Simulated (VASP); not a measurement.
**TiC: energy against strain**

TiC (rock salt, Fm-3m, 10.178 Å³/atom and stress up to 0.10 GPa in the relaxed cell, cube axes along x, y and z) under an equal strain ε along x and y, with z held. PBE in VASP (plane waves, PAW), 600 eV, 18×18×18 Γ-centred mesh, Methfessel-Paxton smearing 0.10 eV; ions are relaxed, or left where forces stay under 0.02 eV/Å, within the symmetry of each cell.

Here s stands for strain and y for E less E0.

```
strain (%)  E less E0 (meV/atom)
----------  --------------------
-1.50                       9.64
-1.00                       4.26
-0.50                       1.08
0.00                        0.00
0.50                        0.92
1.00                        3.75
1.50                        8.38
3.00                           ?
```

### Question
Using a parabola, estimate the missing y at s = 3.00 from the other rows, showing the fit.

### Answer
Least squares gives y = 0.000 - 0.3543·s + 4.0048·s². Residuals (row less fit): 0.098, -0.099, -0.098, 0.000, 0.096, 0.099, -0.099; standard error 0.120 (degrees of freedom: 4). Twice the quadratic coefficient over the volume, 2 × 4.0048 meV × 10⁴ × 0.1602 / 10.178 Å³, is the elastic constants 2(C11 + C12) = about 1300 GPa. At the withheld row, y = 0.000 - 0.3543 × 3.0 + 4.0048 × 3.0² = 34.980 meV/atom. The calculation gives 32.21 meV/atom, 2.770 meV/atom below the prediction (8.6 % of the range of y in the table). The row lies outside the fitted rows, so this is an extrapolation. From the scatter of the fitted rows alone, a prediction at this place has a standard error of 0.461 meV/atom, so the miss is 6.0 times that.

A polynomial of degree 3 through the 12 other runs of the series gives 32.13 there, so most of the miss is curvature that the fit leaves out. In a metal these values are sensitive to mesh and smearing; energies are taken to zero smearing, stresses follow the free energy. The runs aren't spin-polarised. Rows are the converged runs of the series near zero and its far end; series whose fitted rows scatter by over a few per cent of the range, as at a crossing or softening among them, aren't shown in this form, nor equations of state whose B0' disagrees with the runs' pressures. Most that stay on the fit to the last digits aren't either.
